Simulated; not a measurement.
Starting geometry of a relaxation of a model of amorphous silicon nitride (Si₄₈N₆₄), as a machine-learned potential (CHGNet) left it. It is a model cell: composition and starting density were chosen by hand, and all elements were melted together.

```xyz
112
Lattice="11.0949 0.0000 0.0000 0.0000 11.0949 0.0000 0.0000 0.0000 11.0949" Properties=species:S:1:pos:R:3 pbc="T T T"
Si     0.1829     5.8321     1.8768
Si     7.1705     0.3290     3.5134
Si     5.9380     2.1913     1.4927
Si     8.8529     0.5823     9.6502
Si     3.9531     9.5376     7.7216
Si    10.8642     2.1822    10.3082
Si     5.9607     9.9782     5.6325
Si     8.1143     6.5486     0.1524
Si     5.2430     1.1158     7.2931
Si    10.0193     3.2527     6.8097
Si     1.5896     0.4123     3.8985
Si     2.6919     1.9294     5.3490
Si     1.5747     3.1835     8.8015
Si     0.4932     5.5023     9.6879
Si     5.0429     5.4387     6.7090
Si     1.7817     7.2904    10.7866
Si     1.7719     4.6298     6.2386
Si     7.7363     3.4636    10.6380
Si     8.1489     0.8584     6.4407
Si     4.7489     0.9599    10.8029
Si     8.3858     8.6742     9.9102
Si    10.8588     0.2163     0.6481
Si     8.1807     5.5452     5.8769
Si     1.7043    10.2574     6.8266
Si     7.2260     3.4210     7.8142
Si     3.3656     5.4300     8.6057
Si     3.9922     9.1869    10.9545
Si     8.5128     6.7742     3.0437
Si     4.0968     6.4981     3.7257
Si     9.7653    10.0295     7.4360
Si     4.5466     0.8713     4.1812
Si     2.7884     0.6066     9.4006
Si     2.0026     8.3807     2.4451
Si     5.6124     7.4138     9.2006
Si     6.8087    10.3292     0.5924
Si     6.2550     7.1528     4.6430
Si     6.2690     8.2408     1.9574
Si    10.7314     8.4197     0.6997
Si     2.4428     4.1175     3.3717
Si     0.0996     2.7607     2.3407
Si    10.9791     8.2423     8.7426
Si    10.5483     6.1877     6.6516
Si     3.1879     9.1937     4.5771
Si     9.0741     9.8408     2.7533
Si     8.6831     4.1801     1.8030
Si     4.7204     3.1209     9.8053
Si     8.6419     8.5329     5.4043
Si     9.7198     1.7202     3.9838
N      6.8511     8.5143     5.4966
N      0.2985     1.4993     3.5373
N      9.3878     1.9631     5.6668
N      3.0127     1.4204     3.6439
N      0.6458     8.5552    10.3287
N      3.7224     5.0536     2.9842
N      9.1553    10.0668     5.8770
N      0.3259     3.8117     9.8014
N      0.4730     7.6221     2.1075
N      4.5604     2.5551     0.3887
N      5.5395     9.0953     0.6425
N      7.2893     9.8539     2.2633
N      4.9599     6.1083     8.3879
N      0.6569     6.0223     0.2327
N     10.3106     9.9526     1.5139
N      9.5460     3.0162     2.7701
N      8.9065     2.1783    10.3808
N      8.5927     4.8961     0.0629
N      6.7775     1.8551     7.1968
N      8.8797     3.3968     8.0697
N      3.2414     3.8557     9.3188
N      0.2235     1.8436     0.9063
N      9.6148     5.6344     2.4007
N      6.7465     4.8017     6.7348
N      2.8507     8.1995     0.7787
N      9.6696     4.7408     6.0268
N      4.6670    10.1968     4.4212
N      6.9654     0.2048     5.2047
N      4.5136     1.4302     9.0403
N      0.3311     9.4837     7.5145
N      8.9033     0.3491     7.9515
N      2.1915     6.3288     9.4264
N      0.9522     6.0416     5.9429
N      2.1752     3.5300     4.9579
N      9.3639     8.8224     8.5906
N      2.7066    10.5973     8.1795
N      1.9518     9.8941     3.4127
N      2.9429     9.0825     6.2999
N      9.0616     8.3456     3.6505
N      7.4076     6.9855     1.6717
N      2.8947     7.7090     3.7399
N      5.4154     7.5679     3.2130
N      1.5056     1.6572     9.4950
N      6.2349     0.7831     0.4776
N      7.1505     7.3808     9.9226
N     10.7900     6.4937     8.4634
N      4.4169     8.6628     9.2605
N      4.3303     1.6058     5.8511
N     10.4988     0.3442    10.1290
N      7.8910    10.2675    10.3730
N      6.4073     3.5842     9.4526
N      7.5521     6.0507     4.3079
N      4.9053     6.3919     5.3102
N      8.8484     0.3977     3.2627
N      5.8484     1.3722     3.0714
N      0.8134     3.4052     7.1971
N      1.6263     0.5250     5.6953
N      3.3597     4.9271     6.9583
N      3.5021    10.8753    10.8142
N      0.9683     4.2963     2.4648
N      5.3628    10.4255     7.2190
N      9.2752     7.8237     0.0389
N      7.1682     3.3543     1.2789
N      9.0721     7.0834     6.2614
```

All values below come from PBE, scalar-relativistic without spin-orbit coupling (plane waves to 420 eV, PAW). Sampling: the zone centre alone; Fermi-Dirac width 0.02 eV; no spin polarisation. The cell may change its volume, not its shape.

Cut-offs for bonds: Si-Si 2.60 Å, Si-N 2.24 Å, N-N 1.70 Å. Two cations that share two anions don't count as bonded, nor two that share one unless they lie closer than Si-Si 2.38 Å.

Task: What does the relaxation do?

Result: The energy falls by 9 meV/atom in 11 steps, and the largest force component goes from 1.29 to 0.023 eV/Å. The run converged. The volume changes by -0.5 %, to 1359.1 Å³ (the energy change holds a step of up to some meV/atom where a fresh plane-wave basis is taken at the new cell). Stress components of up to 1.0 GPa stay. Mean coordination at one set of cut-offs (metal atoms count anions alone where O, N, F or Cl are present): Si 3.98 to 3.98, N 2.98 to 2.98. A later run seeded with moments lost them.

Task: How do the atoms move (Å, apart from the cell's own change and a common shift)?

Result: 
```json
[
 {"atom": "Si22", "dx": "-0.18", "dy": "0.05", "dz": "0.06"},
 {"atom": "N104", "dx": "0.15", "dy": "0.05", "dz": "0.01"},
 {"atom": "Si39", "dx": "-0.03", "dy": "0.14", "dz": "-0.01"},
 {"atom": "N54", "dx": "-0.04", "dy": "0.09", "dz": "-0.09"},
 {"atom": "N81", "dx": "0.08", "dy": "0.07", "dz": "-0.08"},
 {"atom": "N96", "dx": "-0.06", "dy": "0.01", "dz": "0.12"},
 {"atom": "Si31", "dx": "0.02", "dy": "0.01", "dz": "0.12"},
 {"atom": "N62", "dx": "-0.08", "dy": "0.04", "dz": "-0.07"},
 {"atom": "Si42", "dx": "0.07", "dy": "-0.02", "dz": "-0.08"},
 {"atom": "N52", "dx": "-0.01", "dy": "-0.04", "dz": "0.09"},
 {"atom": "N65", "dx": "0.01", "dy": "-0.06", "dz": "0.08"},
 {"atom": "N112", "dx": "0.07", "dy": "0.03", "dz": "-0.05"},
 {"atom": "Si12", "dx": "-0.05", "dy": "0.03", "dz": "0.07"},
 {"atom": "N74", "dx": "0.07", "dy": "0.01", "dz": "-0.06"},
 {"atom": "Si13", "dx": "0.09", "dy": "0.02", "dz": "0.00"},
 {"atom": "Si2", "dx": "-0.08", "dy": "-0.03", "dz": "-0.03"},
 {"atom": "N76", "dx": "-0.08", "dy": "0.02", "dz": "-0.01"},
 {"atom": "Si17", "dx": "0.05", "dy": "0.05", "dz": "-0.05"},
 {"atom": "Si10", "dx": "-0.08", "dy": "0.02", "dz": "-0.01"},
 {"atom": "Si6", "dx": "0.08", "dy": "-0.03", "dz": "-0.03"},
 {"atom": "N67", "dx": "0.00", "dy": "-0.05", "dz": "0.07"},
 {"atom": "N106", "dx": "0.05", "dy": "0.03", "dz": "-0.05"},
 {"atom": "N78", "dx": "-0.02", "dy": "-0.05", "dz": "-0.06"},
 {"atom": "N103", "dx": "-0.03", "dy": "0.06", "dz": "0.04"},
 {"atom": "Si14", "dx": "-0.05", "dy": "-0.01", "dz": "-0.06"},
 {"atom": "N94", "dx": "0.01", "dy": "-0.02", "dz": "-0.07"},
 {"atom": "N51", "dx": "-0.07", "dy": "0.01", "dz": "-0.01"},
 {"atom": "N84", "dx": "-0.02", "dy": "-0.05", "dz": "0.05"},
 {"atom": "N97", "dx": "0.03", "dy": "-0.06", "dz": "0.02"},
 {"atom": "N71", "dx": "-0.01", "dy": "0.02", "dz": "-0.07"},
 {"atom": "N69", "dx": "0.04", "dy": "0.04", "dz": "-0.04"},
 {"atom": "Si9", "dx": "-0.01", "dy": "-0.04", "dz": "0.06"},
 {"atom": "N82", "dx": "0.01", "dy": "0.03", "dz": "-0.06"},
 {"atom": "Si26", "dx": "0.01", "dy": "0.05", "dz": "-0.05"},
 {"atom": "N79", "dx": "0.05", "dy": "0.04", "dz": "0.03"},
 {"atom": "N105", "dx": "-0.04", "dy": "-0.04", "dz": "0.03"},
 {"atom": "Si32", "dx": "-0.04", "dy": "-0.04", "dz": "0.04"},
 {"atom": "N108", "dx": "0.01", "dy": "0.00", "dz": "-0.06"},
 {"atom": "Si38", "dx": "0.02", "dy": "-0.04", "dz": "-0.04"},
 {"atom": "N55", "dx": "-0.04", "dy": "0.04", "dz": "0.02"},
 {"atom": "Si23", "dx": "0.05", "dy": "0.03", "dz": "-0.01"},
 {"atom": "Si1", "dx": "-0.01", "dy": "0.00", "dz": "-0.06"},
 {"atom": "N85", "dx": "-0.05", "dy": "-0.01", "dz": "0.03"},
 {"atom": "N109", "dx": "0.01", "dy": "-0.05", "dz": "0.03"},
 {"atom": "Si15", "dx": "0.05", "dy": "-0.01", "dz": "-0.02"},
 {"atom": "N77", "dx": "-0.04", "dy": "0.01", "dz": "0.03"},
 {"atom": "Si4", "dx": "0.02", "dy": "-0.03", "dz": "0.04"},
 {"atom": "Si18", "dx": "0.02", "dy": "-0.03", "dz": "-0.04"},
 {"atom": "N107", "dx": "-0.01", "dy": "0.00", "dz": "0.05"},
 {"atom": "Si34", "dx": "0.00", "dy": "-0.02", "dz": "0.04"},
 {"atom": "N92", "dx": "-0.03", "dy": "-0.01", "dz": "0.04"},
 {"atom": "N102", "dx": "-0.05", "dy": "0.00", "dz": "0.00"},
 {"atom": "Si11", "dx": "-0.02", "dy": "-0.02", "dz": "0.04"},
 {"atom": "N66", "dx": "0.03", "dy": "-0.03", "dz": "-0.01"},
 {"atom": "N72", "dx": "0.04", "dy": "-0.01", "dz": "-0.02"},
 {"atom": "Si41", "dx": "-0.01", "dy": "-0.03", "dz": "-0.03"},
 {"atom": "N61", "dx": "0.03", "dy": "0.02", "dz": "-0.02"},
 {"atom": "N53", "dx": "0.00", "dy": "0.00", "dz": "-0.04"},
 {"atom": "N95", "dx": "0.02", "dy": "-0.02", "dz": "0.03"},
 {"atom": "N50", "dx": "-0.03", "dy": "-0.03", "dz": "-0.02"},
 {"atom": "N100", "dx": "0.04", "dy": "-0.01", "dz": "-0.02"},
 {"atom": "N57", "dx": "0.01", "dy": "-0.02", "dz": "-0.03"},
 {"atom": "Si36", "dx": "0.04", "dy": "0.00", "dz": "-0.01"},
 {"atom": "Si19", "dx": "0.01", "dy": "-0.04", "dz": "0.00"},
 {"atom": "N70", "dx": "0.03", "dy": "-0.02", "dz": "0.00"},
 {"atom": "N49", "dx": "0.00", "dy": "-0.01", "dz": "0.04"},
 {"atom": "Si5", "dx": "-0.01", "dy": "-0.03", "dz": "0.02"},
 {"atom": "Si8", "dx": "0.03", "dy": "-0.03", "dz": "0.01"},
 {"atom": "Si3", "dx": "-0.02", "dy": "0.02", "dz": "0.02"},
 {"atom": "N68", "dx": "0.02", "dy": "0.01", "dz": "0.03"},
 {"atom": "Si24", "dx": "-0.01", "dy": "-0.03", "dz": "0.02"},
 {"atom": "N80", "dx": "-0.01", "dy": "0.00", "dz": "-0.03"},
 {"atom": "N101", "dx": "0.03", "dy": "0.00", "dz": "-0.01"},
 {"atom": "Si20", "dx": "-0.02", "dy": "0.01", "dz": "0.03"},
 {"atom": "N75", "dx": "-0.01", "dy": "-0.01", "dz": "0.03"},
 {"atom": "N110", "dx": "0.01", "dy": "-0.02", "dz": "-0.02"},
 {"atom": "Si25", "dx": "0.03", "dy": "-0.01", "dz": "0.01"},
 {"atom": "Si46", "dx": "0.00", "dy": "0.03", "dz": "0.01"},
 {"atom": "Si28", "dx": "0.02", "dy": "0.02", "dz": "-0.02"},
 {"atom": "Si27", "dx": "-0.01", "dy": "0.01", "dz": "0.03"},
 {"atom": "N56", "dx": "0.00", "dy": "-0.02", "dz": "-0.02"},
 {"atom": "N58", "dx": "0.01", "dy": "0.03", "dz": "0.01"},
 {"atom": "Si45", "dx": "-0.02", "dy": "-0.02", "dz": "-0.01"},
 {"atom": "N63", "dx": "0.00", "dy": "-0.03", "dz": "0.00"},
 {"atom": "Si40", "dx": "0.03", "dy": "0.00", "dz": "0.01"},
 {"atom": "Si7", "dx": "-0.02", "dy": "-0.01", "dz": "0.01"},
 {"atom": "Si44", "dx": "-0.02", "dy": "0.00", "dz": "-0.01"},
 {"atom": "Si33", "dx": "-0.01", "dy": "0.00", "dz": "0.02"},
 {"atom": "N87", "dx": "-0.01", "dy": "0.02", "dz": "0.00"},
 {"atom": "Si16", "dx": "0.00", "dy": "0.00", "dz": "-0.02"},
 {"atom": "N93", "dx": "0.00", "dy": "-0.02", "dz": "0.01"},
 {"atom": "Si47", "dx": "0.00", "dy": "0.02", "dz": "0.01"},
 {"atom": "N86", "dx": "0.01", "dy": "-0.02", "dz": "0.01"},
 {"atom": "Si48", "dx": "-0.02", "dy": "0.00", "dz": "0.00"},
 {"atom": "N59", "dx": "-0.01", "dy": "0.00", "dz": "0.02"},
 {"atom": "N64", "dx": "0.00", "dy": "0.02", "dz": "0.00"},
 {"atom": "N83", "dx": "-0.01", "dy": "-0.01", "dz": "-0.01"},
 {"atom": "N90", "dx": "0.01", "dy": "0.01", "dz": "0.01"},
 {"atom": "N60", "dx": "-0.02", "dy": "0.00", "dz": "0.00"},
 {"atom": "Si30", "dx": "-0.01", "dy": "0.01", "dz": "0.01"},
 {"atom": "Si29", "dx": "0.01", "dy": "0.01", "dz": "0.00"},
 {"atom": "Si35", "dx": "-0.01", "dy": "-0.01", "dz": "0.00"},
 {"atom": "N111", "dx": "0.01", "dy": "-0.01", "dz": "0.01"},
 {"atom": "N99", "dx": "-0.01", "dy": "-0.01", "dz": "0.00"},
 {"atom": "N88", "dx": "0.00", "dy": "0.01", "dz": "-0.01"},
 {"atom": "Si43", "dx": "-0.01", "dy": "0.01", "dz": "0.00"},
 {"atom": "N91", "dx": "0.01", "dy": "0.01", "dz": "-0.01"},
 {"atom": "N73", "dx": "-0.01", "dy": "-0.01", "dz": "0.00"},
 {"atom": "N98", "dx": "-0.01", "dy": "-0.01", "dz": "0.00"},
 {"atom": "Si21", "dx": "0.00", "dy": "-0.01", "dz": "0.00"},
 {"atom": "Si37", "dx": "0.00", "dy": "0.01", "dz": "0.01"},
 {"atom": "N89", "dx": "0.00", "dy": "0.00", "dz": "0.01"}
]
```
